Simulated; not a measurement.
**Element substitutions in Ge**

The parent structure is Ge in the diamond structure (space group Fd-3m, No. 227; a = 5.762 Å).

Each row replaces one element on all its sites; cell and atoms are relaxed.

Level of theory: PBE, PAW, cutoff 420 eV, no spin-orbit coupling.

```tsv
variant	density	shortest interatomic distance
base	5.05 g/cm³	2.495 Å
Ge → Cd	4.98 g/cm³	2.898 Å
Ge → Si	2.28 g/cm³	2.369 Å
Ge → Zn	4.39 g/cm³	2.523 Å
Ge → C	3.50 g/cm³	1.547 Å
```

No phonon test of stability was made. As relaxed here, Cd and Zn are hypothetical phases, not in the database extracts checked.
